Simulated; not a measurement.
Consider a 16-atom cell of Zn(Ge,Si)P2 started in the chalcopyrite structure, site fractions Ge 0.250, Si 0.750, short-range order -0.33 among the nearest mixed sites of the first mixed sublattice (0 is random, a negative value favours unlike neighbours), space group P-4 at the end, an ordered arrangement that its symmetry holds. Its start:

```
CELL_PARAMETERS angstrom
      5.44020     0.00000     0.00000
      0.00000     5.44020     0.00000
      0.00000     0.00000    10.62194
ATOMIC_POSITIONS crystal
  Zn 0.00000 0.00000 0.99782
  Zn 0.50000 0.50000 0.50218
  Zn 0.00000 0.50000 0.25000
  Zn 0.50000 0.00000 0.75000
  Si 0.00000 0.00000 0.50236
  Si 0.50000 0.50000 0.99764
  Ge 0.50000 0.00000 0.25000
  Si 0.00000 0.50000 0.75000
  P  0.23078 0.25070 0.62546
  P  0.73962 0.74029 0.12015
  P  0.75070 0.26922 0.87454
  P  0.24029 0.76038 0.37985
  P  0.26038 0.25971 0.12015
  P  0.76922 0.74930 0.62546
  P  0.75971 0.23962 0.37985
  P  0.24930 0.73078 0.87454
```

Method: PBE (plane waves to 420 eV, PAW). Scalar-relativistic, without spin–orbit coupling; PBE gaps are too small against experiment. Its k-point mesh 4×4×2, Fermi–Dirac width 0.01 eV.

Question: Predict the alloy's volume, bond lengths and gap.

Answer: 
- volume per atom: 19.63 Å³
- P–Zn bonds (within 1.22 times the sum of covalent radii): 2.382 Å on average, from 2.378 to 2.386 (16)
- P–Si bonds (within 1.22 times the sum of covalent radii): 2.274 Å on average, from 2.270 to 2.277 (12)
- Ge–P bonds (within 1.22 times the sum of covalent radii): 2.349 Å on average, from 2.349 to 2.349 (4)
- PBE gap over the mesh and listed points off it: 1.36 eV
